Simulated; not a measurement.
## Reaction energy: levels of theory

This concerns the reaction energy. Reaction: 2 MgB2 (P6/mmm) → MgB4 (Pnma) + Mg (atom). A negative value means that the right-hand side lies lower.

MgB4 (Pnma), 20 atoms in the cell. Conventional cell: a = 5.4844 Å, b = 4.3971 Å, c = 7.4243 Å, α = β = γ = 90.00°.

MgB2 (P6/mmm), 3 atoms in the cell. Conventional cell: a = 3.077 Å, b = 3.077 Å, c = 3.516 Å, α = 90.00°, β = 90.00°, γ = 120.00°.

Setting: static, neutral cells (PAW) whose structures rest at the PBE+D3(BJ) level. The program runs with its default PAW set. Other levels take these structures, unless marked own geometry (relaxed with r2SCAN+D4). The lattices are those relaxed with PBE+D3(BJ), so at other levels the solids can be strained, which adds to the spread. Larger cells are relaxed from a start prepared with the learned potential CHGNet, on a coarser mesh till forces fall under 0.03 eV/Å, which some starts already meet. A dispersion term (D3(BJ), or D4 for r2SCAN) was computed beside these levels and is taken off the energy, not the geometry, wherever the name lacks it.

| Functional | value (eV) |
|---|---|
| PBE | 1.57 |
| PBE+D3(BJ) | … |
| LDA | 1.90 |
| PBEsol | 1.82 |
| RPBE | … |
| r2SCAN+D4 | 2.02 |
| r2SCAN (own geometry) | 1.92 |

Question: Some entries are withheld; supply them.

Answer: 
- PBE+D3(BJ), value (eV): 2.06
- RPBE, value (eV): 1.37

The levels shown span 0.69 eV, from RPBE (1.37) to PBE+D3(BJ) (2.06).

Rough cost of one single point on MgB4 (Pnma), against PBEsol's on the same shared machine and with each level's own mesh and cutoff: r2SCAN about 2 times.
